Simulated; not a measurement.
**What biaxial strain +1.13 %, plane normal [001], relaxed out of plane does to ZnSiP2**

Base system: ZnSiP₂ in the chalcopyrite structure (space group I-42d, No. 122; a = 5.3529 Å, c = 10.4456 Å). Axes: x, y, z lie along a, b, c of the conventional cell.

The change: tensile biaxial strain of 1.13 % in the plane normal to [001], as in epitaxy on a mismatched substrate; the out-of-plane cell vector and the atoms relax.

Level of theory: PBEsol/PAW, without spin-orbit coupling, earlier PAW set. Γ-centred 9×9×9 mesh, Fermi–Dirac width 0.05 eV.

* **Space group**: I-42d (No. 122) (base I-42d (No. 122))
* **Energy relative to the base (free energy F)**: +2.0 meV/atom
* **Pressure (mean of the normal stresses, compression positive)**: -1.02 GPa (base 0.00 GPa)
* **Band gap**: 1.03 eV (base 1.16 eV)
* **Gap character**: direct at Γ (base direct at Γ)
* **Width of the top valence band**: 1.34 eV (base 1.30 eV)
* **Electron mass**: 1.6 mₑ out of plane, 0.25 mₑ in plane (at Γ) (base 1.4 mₑ along c, 0.25 mₑ across (at Γ))
* **Hole mass**: 0.16 mₑ out of plane, 0.36 mₑ in plane (at Γ) (base 0.16 mₑ along c, 0.37 mₑ across (at Γ))
* **Valence-band top at Γ (three highest levels, from the VBM)**: 0.00, -0.22, -0.22 eV (base 0.00, -0.12, -0.12 eV)
* **Out-of-plane strain**: -1.10 %
* **Ratio −ε⊥/ε∥**: 0.98
* **Mean in-plane stress (compression positive)**: -1.5 GPa

Final structure (turned so that z lies along the plane normal):

```yaml
crystal:
  lattice:
    - [5.41337, 0.00000, 0.00000]
    - [0.00000, 5.41337, 0.00000]
    - [2.70669, -2.70669, 5.16517]
  atoms:
    - { symbol: Zn, position: [0.25000, 0.25000, 0.50000] }
    - { symbol: Zn, position: [0.00000, 0.00000, 0.00000] }
    - { symbol: Si, position: [0.75000, 0.75000, 0.50000] }
    - { symbol: Si, position: [0.50000, 0.50000, 0.00000] }
    - { symbol: P, position: [0.39038, 0.62500, 0.75000] }
    - { symbol: P, position: [0.85962, 0.12500, 0.75000] }
    - { symbol: P, position: [0.12500, 0.39038, 0.25000] }
    - { symbol: P, position: [0.62500, 0.85962, 0.25000] }
```

Cost of the whole job for the changed cell (relaxation, final SCF and bands): about 2.3 core-minutes (a rough figure).

Masses are band curvatures over ±0.01 Å⁻¹ around the edge. No phonon test of stability was made.
